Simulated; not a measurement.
Band offset of GaAs/InP (001) on Ge by the potential line-up, from a (001) superlattice of 4 double layers of GaAs and 8 of InP (both in the zinc blende type), in-plane lattice that of Ge; the cell holds Ga4As4In8P8; its two interfaces are unlike, and offsets are their mean. Offsets are the edge of InP less that of GaAs.

Levels used, each named beside its values: PBE (plane waves to 420 eV, PAW); HSE06 (plane waves to 420 eV, PAW). Geometries and values that name no level are of the first. No spin–orbit coupling; PBE gaps are too small against experiment. Its k-point mesh 8×8×1, Fermi–Dirac width 0.01 eV. HSE06 ran on meshes of its own (5×5×4, 5×5×3); its edges and gaps are taken over the mesh and over extra points off it, mostly where PBE has its edges.

```tsv
quantity (eV)	GaAs	InP
valence edge over the bulk's mean potential (HSE06)	1.196	3.209
conduction edge over the same (HSE06)	2.136	4.460
```

In the superlattice the mean electrostatic potential energy in InP lies -2.195 eV against that in GaAs (PBE).

Question: Work out the offsets.

Answer: Valence: 3.209 − (1.196) + (-2.195) = -0.182 eV. Conduction: 4.460 − (2.136) + (-2.195) = +0.129 eV.
